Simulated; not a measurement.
```yaml
crystal:
  lattice:
    - [14.50000, 0.00000, 0.00000]
    - [0.00000, 15.00000, 0.00000]
    - [0.00000, 0.00000, 4.93939]
  atoms:
    - { symbol: Al, position: [0.40397, 0.44641, 0.00583] }
    - { symbol: N, position: [0.39063, 0.43896, 0.37017] }
    - { symbol: Al, position: [0.40397, 0.55359, 0.50583] }
    - { symbol: N, position: [0.39063, 0.56104, 0.87017] }
    - { symbol: Al, position: [0.50000, 0.39281, 0.50583] }
    - { symbol: N, position: [0.50000, 0.37792, 0.87017] }
    - { symbol: Al, position: [0.50000, 0.60719, 0.00583] }
    - { symbol: N, position: [0.50000, 0.62208, 0.37017] }
    - { symbol: Al, position: [0.59603, 0.44641, 0.00583] }
    - { symbol: N, position: [0.60937, 0.43896, 0.37017] }
    - { symbol: Al, position: [0.59603, 0.55359, 0.50583] }
    - { symbol: N, position: [0.60937, 0.56104, 0.87017] }
```

Level of theory: PBE (plane waves to 420 eV, PAW). Mesh 1×1×6. No spin polarisation, so a magnetic state wasn't tested. One-dimensional cell, images about 11 Å apart. An idealised model, cut from the bulk lattice. It keeps the symmetry and period of its start, so it need not be a minimum against all distortions.

Question: Tabulate the two highest filled and two lowest empty levels along the axis, from the valence top.

Answer: 
| k (2π/c) | v2 (eV) | v1 (eV) | c1 (eV) | c2 (eV) |
|---|---|---|---|---|
| 0.000 | 0.00 | 0.00 | 2.24 | 3.04 |
| 0.042 | 0.00 | 0.00 | 2.27 | 3.02 |
| 0.083 | -0.01 | -0.01 | 2.36 | 2.97 |
| 0.125 | -0.01 | -0.01 | 2.49 | 2.90 |
| 0.167 | -0.03 | -0.03 | 2.65 | 2.83 |
| 0.208 | -0.04 | -0.04 | 2.77 | 2.82 |
| 0.250 | -0.06 | -0.06 | 2.73 | 2.98 |
| 0.292 | -0.08 | -0.08 | 2.73 | 3.13 |
| 0.333 | -0.11 | -0.11 | 2.76 | 3.24 |
| 0.375 | -0.13 | -0.13 | 2.82 | 3.30 |
| 0.417 | -0.15 | -0.15 | 2.91 | 3.29 |
| 0.458 | -0.17 | -0.17 | 3.02 | 3.23 |
| 0.500 | -0.17 | -0.17 | 3.13 | 3.13 |
